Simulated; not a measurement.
Abridged output:

```
Pseudopotential: Y, paw, valence charge 11
Pseudopotential: O, paw, valence charge 6
Pseudopotential: F, paw, valence charge 7
Crystal: 6 atoms, lattice volume = 80.480 Å³
Basis set: ecut = 420 eV, 1563 PW (Γ), exchange–correlation on 96×96×96 points (8 copies of the dense FFT grid, shifted against one another)
Bands: 30, of which v1, the nominal top of the filled ones, is band 24 counted from 1 (23 counted from 0)
Symmetry: 12 space group operations
k-points: 116 of 1000
Functional: x = pbe(κ = 0.804, μ = 0.2195149727645171), c = pbe(β = 0.06672455060314922)
SCF iter   1: F=—  HF=-10461.676855 eV  |F-HF|=—  |Δ(HF+E_count)|=         —  Δρ=1.46e-3  dr2=1.84e-3  ethr=1.77e-3  ⟨swp⟩=5.0  Hψ=14153  notcnv=0
SCF iter   2: F=—  HF=-10461.676109 eV  |F-HF|=—  |Δ(HF+E_count)|=   7.46e-4  Δρ=8.83e-4  dr2=4.26e-4  ethr=3.84e-6  ⟨swp⟩=2.1  Hψ=6914  notcnv=0
SCF 1 converged in 9 iterations: F = -10461.676387 eV  dr2 = 4.87e-11
SCF converged after 9 iterations
Free energy (F): -10461.676387 eV
Internal energy: -10461.676387 eV  (E = F + TS)
E sigma→0 (E₀):  -10461.676387 eV
Fermi energy:    10.462248 eV
--- Forces (eV/Å), atoms counted from 1 ---
  atom   1  Y      0.00000000    -0.00000000    -0.00046398
  atom   2  Y      0.00000000     0.00000000     0.00046398
  atom   3  O      0.00000000     0.00000000     0.00043682
  atom   4  O      0.00000000    -0.00000000    -0.00043682
  atom   5  F     -0.00000000    -0.00000000    -0.00012762
  atom   6  F      0.00000000     0.00000000     0.00012762
--- Stress (GPa, compression-positive) ---
       -0.000560       0.000000      -0.000000
        0.000000      -0.000560      -0.000000
       -0.000000      -0.000000      -0.006117
  P = ⅓ Tr σ = -0.0024 GPa (-0.024 kbar)
```

Q: What was computed, and what are the main results?

A: YOF, 6 atoms in the cell, with PBE, no spin-orbit coupling. The last SCF converged to F = -10461.676387 eV, or -1743.6127 eV per atom, at a pressure of 0.00 GPa. The total energy compares only with runs of the same code, potentials and settings.

No phonon test of stability was made. The cell is YOF (space group R-3m, No. 166).
